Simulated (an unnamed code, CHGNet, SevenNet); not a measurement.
## Enthalpy of formation of MoPt2 (Immm, No. 71) at several levels of theory

No measured value is used here.

| level (code) | value (eV/atom) |
|---|---|
| CHGNet 0.3.0 | -0.314 |
| CHGNet-r²SCAN | -0.361 |
| SevenNet-0 | -0.411 |
| LDA (unnamed code) | -0.415 |
| PBE (unnamed code) | -0.374 |
| PBEsol (unnamed code) | (withheld) |
| r²SCAN (unnamed code) | (withheld) |

### Question
Fill in the missing entries.

### Answer

- PBEsol (unnamed code), value (eV/atom): -0.400
- r²SCAN (unnamed code), value (eV/atom): -0.388

Density-functional levels without +SOC have no spin–orbit coupling, which shifts binding energies of heavy elements. CHGNet 0.3.0, CHGNet-r²SCAN, SevenNet-0, LDA, PBE, PBEsol, r²SCAN: the relaxation could not lower the start's symmetry, so the cell can be a saddle point above a distorted one. Each level is taken at its own relaxed cell. Cutoffs differ between the levels. The unnamed code's density-functional and Hartree–Fock values are scalar-relativistic unless marked +SOC, with PAW data made under PBE.

Machine-learned potentials (CHGNet 0.3.0, CHGNet-r²SCAN, SevenNet-0) are trained on DFT data: a solid inside that data is no test of them.
